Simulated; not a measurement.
Zr on the 1x1 (100) surface of rock-salt ZrN (cut with top plane N + Zr), one in a 2x1 cell, energies for each (21.1 Å²). Energies are against an atom of hcp Zr, without zero-point or thermal terms; each row is named by its start.

Host crystal: rock-salt ZrN, a metal or without a clear band gap (PBE).

Method: PBE (plane waves to 420 eV, PAW).

Set-up: 17 atoms, 7.0 Å thick at the start under the adsorbate (thin: gaps and levels are the slab's own); mesh 5x10x1; 0.1 eV smearing; dipole correction on; 8 atoms held, the rest relaxed; each run with such symmetry as its start has; spin-polarised, no spin-orbit, no U, no dispersion correction.

A negative adsorption energy means that the adsorbate is more stable on the surface than in its reference. Starts that drift may end in the same place. Heights count from the host atoms within 0.3 Å of the top one.

```
starting site             E_ads (eV)  height (Å)  nearest host atom (Å)   bonded to  Δ work function (eV)  lateral drift (Å)  moment (μB)
------------------------  ----------  ----------  ---------------------  ----------  --------------------  -----------------  -----------
top N                           1.18        2.12                 N 2.11    N + 4 Zr                  0.69                0.0          0.0
top Zr                          3.58        3.15                Zr 3.05          Zr                  1.15                0.0          3.0
hollow N-N-Zr-Zr                2.32        2.06                 N 2.54  2 N + 2 Zr                  1.28                0.0          0.0
bridge N-Zr (span 2.3 Å)        1.18        2.12                 N 2.11    N + 4 Zr                  0.69                1.1          0.0
```
